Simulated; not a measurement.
System: BeI2 (Ibam, No. 72). Method: PBE0 (plane waves, PAW).

Numerical settings: plane-wave cutoff 460 eV, 6×6×6 k mesh, Fermi–Dirac smearing 0.01 eV, scalar-relativistic PAW data made under PBE.

Cell (relaxed with PBEsol):

```cif
data_Be2I4
_chemical_formula_sum 'Be2 I4'
_space_group_name_H-M_alt 'P 1'
_space_group_IT_number 1
_cell_length_a 7.13533
_cell_length_b 7.13533
_cell_length_c 7.13533
_cell_angle_alpha 128.635
_cell_angle_beta 74.327
_cell_angle_gamma 130.225
loop_
_space_group_symop_operation_xyz
  'x, y, z'
loop_
_atom_site_label
_atom_site_type_symbol
_atom_site_fract_x
_atom_site_fract_y
_atom_site_fract_z
_atom_site_occupancy
Be1 Be 0.25000 0.25000 0.00000 1
Be2 Be 0.75000 0.75000 0.00000 1
I1 I 0.61692 0.28477 0.90168 1
I2 I 0.38308 0.71523 0.09832 1
I3 I 0.88308 0.78477 0.66785 1
I4 I 0.11692 0.21523 0.33215 1
```

Estimate the band gap and smallest direct gap on the k points sampled that the calculation returns.


- band gap: 5.65 eV
- smallest direct gap on the k points sampled: 5.87 eV

Note: cell and atoms aren't relaxed at this level (largest force component 0.03 eV/Å, pressure 0.6 GPa); the cell has widely spaced layers and the level no dispersion term, so their spacing and the moduli can rest on weak binding.

Spin–orbit coupling is not included; with these elements it can move the gap by several tenths of an eV or more.
